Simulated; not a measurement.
The reference is TiB2 (space group P6/mmm, No. 191; relaxed with 0.1 eV smearing).

```yaml
crystal:
  lattice:
    - [3.03238, 0.00000, 0.00000]
    - [-1.51619, 2.62612, 0.00000]
    - [0.00000, 0.00000, 3.22383]
  atoms:
    - { symbol: Ti, position: [0.00000, 0.00000, 0.00000] }
    - { symbol: B, position: [0.66667, 0.33333, 0.50000] }
    - { symbol: B, position: [0.33333, 0.66667, 0.50000] }
```

Cartesian axes are those of the cell as printed.

Method: PBE, spin-orbit coupling left out.

Now apply this change: tensor shear ε_xz = +1.14 % (engineering shear γ = 0.0228), atoms relaxed at fixed cell.

Predict the stress tensor and what it implies for the stiffness.

Stress of the strained cell less that of the base (GPa, compression positive):
```
    0.2     0.0    -5.9
    0.0     0.0     0.0
   -5.9     0.0     0.2
```

Then −Δσ/γ with γ = 2ε = 0.0228 gives relaxed-ion elastic constants: C55 ≈ 258 GPa.

Stability against distortions was not tested. The final runs are not spin-polarised.
